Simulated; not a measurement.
# How far PBE and PBEsol part for GaN, 1 layer

The parent structure is GaN in the zinc blende structure (space group F-43m, No. 216; a = 4.549 Å). Axes: x, y, z lie along the cube axes.

(Cell as relaxed with PBE.)

Levels (PAW): PBE (420 eV, scalar-relativistic without spin-orbit coupling); PBEsol (420 eV, without spin-orbit coupling).

Each level relaxes its own structure.

```json
[
 {"base": "volume per atom", "PBE": "11.76 Å³", "PBEsol": "11.38 Å³"},
 {"base": "lattice parameter a", "PBE": "4.549 Å", "PBEsol": "4.498 Å"},
 {"base": "band gap", "PBE": "1.54 eV", "PBEsol": "1.70 eV"}
]
```

Now apply this change: a free-standing slab of 1 layer (2 atoms, 2 a layer) is cut normal to [110], with 15 Å of vacuum and the in-plane cell held at bulk. Such a layer is no connected sheet: it consists of separate flat zigzag Ga–N chains, in which each atom has two neighbours instead of the bulk's four.

```json
[
 {"quantity": "smallest direct gap", "PBE": "1.95 eV", "PBEsol": "1.97 eV"},
 {"quantity": "band gap", "PBE": "1.55 eV", "PBEsol": "1.62 eV"},
 {"quantity": "shortest interatomic distance", "PBE": "1.723 Å", "PBEsol": "1.705 Å"},
 {"quantity": "gap character", "PBE": "indirect, U → Γ", "PBEsol": "indirect, U → Γ"},
 {"quantity": "shift of the gap caused by the change", "PBE": "+0.01 eV", "PBEsol": "-0.08 eV"}
]
```

PBE's smallest direct gap lies 0.02 eV below PBEsol's; PBE's band gap lies 0.07 eV below PBEsol's; PBE's shortest interatomic distance lies 0.018 Å above PBEsol's (1.1 %); PBE's shift of the gap caused by the change lies 0.09 eV above PBEsol's; the two agree on the gap character. Neither level is exact; PBEsol is the comparison here, not a measurement.

Stability against distortions was not tested. This is not the structure that GaN has at room temperature and ambient pressure. Labels are those of the standard path for the cell's own space group.
